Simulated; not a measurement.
Li2O2 (P6₃/mmc, No. 194, 8 atoms in the cell; start mp-558312) was calculated with r²SCAN+rVV10 (PAW).

Settings: plane-wave cutoff 500 eV, 18×18×6 k mesh (along the axes of the cell as run), Fermi–Dirac smearing 0.05 eV, scalar-relativistic PAW data made under PBE.

Cell (relaxed at this level):

```cif
data_Li4O4
_chemical_formula_sum 'Li4 O4'
_space_group_name_H-M_alt 'P 1'
_space_group_IT_number 1
_cell_length_a 3.25947
_cell_length_b 3.25947
_cell_length_c 7.75220
_cell_angle_alpha 90.000
_cell_angle_beta 90.000
_cell_angle_gamma 120.000
loop_
_space_group_symop_operation_xyz
  'x, y, z'
loop_
_atom_site_label
_atom_site_type_symbol
_atom_site_fract_x
_atom_site_fract_y
_atom_site_fract_z
_atom_site_occupancy
Li1 Li 0.33333 0.66667 0.89748 1
Li2 Li 0.66667 0.33333 0.10252 1
Li3 Li 0.66667 0.33333 0.39748 1
Li4 Li 0.33333 0.66667 0.60252 1
O1 O 0.33333 0.66667 0.15327 1
O2 O 0.66667 0.33333 0.84673 1
O3 O 0.66667 0.33333 0.65327 1
O4 O 0.33333 0.66667 0.34673 1
```

Give the computed band gap.


band gap: 2.42 eV (on the SCF k mesh)

Note: the relaxation could not lower the start's symmetry, so the cell can be a saddle point above a distorted one.

Computed values are for the static lattice.

A start named mp-… is a Materials Project structure, which need not be a measured phase.
